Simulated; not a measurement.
## Step by step: formation energy of Y2C (R-3m) from the elements

Consider the formation energy of Y2C (R-3m) from the elements. Reaction: C (graphite) + 2 Y (hcp) → Y2C (R-3m). The sign is products less reactants. The value is per atom of the solid.

Y2C (R-3m), 3 atoms in the cell. Conventional cell: a = b = 3.5747 Å, c = 18.1307 Å, α = β = 90.00°, γ = 120.00°.

Method: PAW, neutral cells at 0 K with nuclei at rest, on structures from PBE+D3(BJ). The program runs with its default PAW set. Other levels take these structures, unless marked own geometry.

Total energies of the cells in eV, at zero smearing width. They compare only within one column; the weights balance every element.

```json
[
 {"cell": "Y2C (R-3m)", "atoms": "3", "weight": "+4", "PBE+D3(BJ)": "-7950.07336", "r2SCAN+D4 (own geometry)": "-7972.62081"},
 {"cell": "C (graphite)", "atoms": "4", "weight": "−1", "PBE+D3(BJ)": "-1004.33912", "r2SCAN+D4 (own geometry)": "-1006.97076"},
 {"cell": "Y (hcp)", "atoms": "2", "weight": "−4", "PBE+D3(BJ)": "-7698.02322", "r2SCAN+D4 (own geometry)": "-7719.56362"}
]
```

PBE+D3(BJ): 4 × (-7950.07336) − (-1004.33912) − 4 × (-7698.02322) = -3.861 eV; dividing by 12 atoms gives -0.32 eV/atom.

r2SCAN+D4 (own geometry): 4 × (-7972.62081) − (-1006.97076) − 4 × (-7719.56362) = -5.258 eV; dividing by 12 atoms gives -0.44 eV/atom.

What follows from the PBE+D3(BJ) value: A formula unit of Y2C has 3 atoms, so it forms with -0.3218 × 3 = -0.965 eV, or -93.1 kJ/mol at 96.485 kJ/mol per eV.
